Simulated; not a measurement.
WO₃ under load (space group P4/mmm): band-edge transport data

Consider the following.

```xyz
4
Lattice="3.7990 0.0000 0.0000 0.0000 3.7990 0.0000 0.0000 0.0000 3.8053" Properties=species:S:1:pos:R:3 pbc="T T T"
W      0.0000     0.0000     0.0000
O      0.0000     0.0000     1.9027
O      1.8995     0.0000     0.0000
O      0.0000     1.8995     0.0000
```

These are PBEsol with spin-orbit coupling, rigid bands (plane waves, PAW) values and carry that method's errors. Condition of this run: uniaxial stress zz = -1 GPa (compression positive) (the target of the relaxation). How the cell was made: cell and atoms relaxed with PBEsol, then loaded as said.

The band gap is 0.39 eV. The electron conductivity mass (300 K, dilute) is 0.26 mₑ and the hole conductivity mass (300 K, dilute) comes out as 2.1 (x), 2.1 (y), 1.83 (z) mₑ. The effective density of states N_c (300 K) comes out as 7.1e18 cm⁻³ and the effective density of states N_v (300 K) is 6.4e20 cm⁻³. The density-of-states mass, electrons is 0.43 mₑ. The density-of-states mass, holes is 8.7 mₑ. The Seebeck coefficient, n-type 1e19 cm⁻³, 300 K comes out as -218 μV/K, the best n-type power factor at 300 K for τ = 10 fs (best axis; densities from 1e16 to 1e21 cm⁻³ tried, whether or not they can be reached) comes out as 24 μW/(cm·K²) at 3e20 cm⁻³ and the Seebeck coefficient, p-type 1e19 cm⁻³, 300 K is 570 μV/K.

Rigid bands; masses and Seebeck coefficients take one relaxation time τ for all states and one kind of carrier; polarons and phonon drag are left out.

WO3 under load (space group P4/mmm) is not the form stable at room temperature and pressure; it is a metastable, high-pressure, high- or low-temperature or hypothetical form.
